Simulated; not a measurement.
Consider SnSe in the rock salt structure (space group Fm-3m, No. 225; a = 6.019 Å).

All numbers come from an electronic-structure code, r2SCAN, PAW, cutoff 500 eV, no spin-orbit coupling, earlier PAW set.

The change: 0.109 holes added to each cell, a density of 2.0×10^21 cm⁻³, with a uniform compensating background at fixed cell and a 300 K Fermi–Dirac width.

Question: How does this affect the Fermi level from band edge?

Answer: The Fermi level relative to the doped band's edge (positive inside the band; to 0.05 eV) comes out as +0.55 eV.

Carriers are added with a uniform compensating background; total energy and stress of such cells depend on the potential's zero and are not compared; many-body gap narrowing is missing at this level. No phonon test of stability was made.
